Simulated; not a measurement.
# Pressure series in TlBr

The parent structure is TlBr in the CsCl type structure (space group Pm-3m, No. 221).

```cif
data_BrTl
_chemical_formula_sum 'Tl1 Br1'
_space_group_name_H-M_alt 'Pm-3m'
_space_group_IT_number 221
_space_group_name_Hall '-P 4 2 3'
_cell_length_a 4.05322
_cell_length_b 4.05322
_cell_length_c 4.05322
_cell_angle_alpha 90.000
_cell_angle_beta 90.000
_cell_angle_gamma 90.000
loop_
_atom_site_label
_atom_site_type_symbol
_atom_site_symmetry_multiplicity
_atom_site_Wyckoff_symbol
_atom_site_fract_x
_atom_site_fract_y
_atom_site_fract_z
_atom_site_occupancy
Tl1 Tl 1 a 0.00000 0.00000 0.00000 1
Br1 Br 1 b 0.50000 0.50000 0.50000 1
```

Cell and atoms are relaxed at each pressure.

Method: PBE, PAW, 420 eV (scalar-relativistic without spin-orbit coupling).

```json
[
 {"pressure (GPa)": "-2", "volume per atom (Å³/atom)": "38.588"},
 {"pressure (GPa)": "-1", "volume per atom (Å³/atom)": "35.312"},
 {"pressure (GPa)": "0", "volume per atom (Å³/atom)": "33.294"},
 {"pressure (GPa)": "0.9", "volume per atom (Å³/atom)": "31.942"},
 {"pressure (GPa)": "2.1", "volume per atom (Å³/atom)": "30.552"},
 {"pressure (GPa)": "4.5", "volume per atom (Å³/atom)": "28.535"},
 {"pressure (GPa)": "9", "volume per atom (Å³/atom)": "?"},
 {"pressure (GPa)": "15", "volume per atom (Å³/atom)": "23.970"},
 {"pressure (GPa)": "22.5", "volume per atom (Å³/atom)": "22.172"}
]
```

**Question.** Fit the third-order Birch–Murnaghan form P(V) = (3B₀/2)[(V₀/V)^(7/3) − (V₀/V)^(5/3)]·[1 + (3/4)(B₀′ − 4)((V₀/V)^(2/3) − 1)] (squares taken in P) to the rows shown and predict the withheld row.

**Answer.** Least squares on the printed values gives V₀ = 33.301 Å³/atom, B₀ = 19.8 GPa, B₀′ = 5.0; this predicts 26.066 Å³/atom, and the run gives 26.075 Å³/atom, 0.009 higher.

Load acts through the strain it causes; cell and atoms are relaxed under it. Whether these cells are dynamically stable was not tested. Competing high-pressure phases were not computed. All final runs are without spin polarisation.
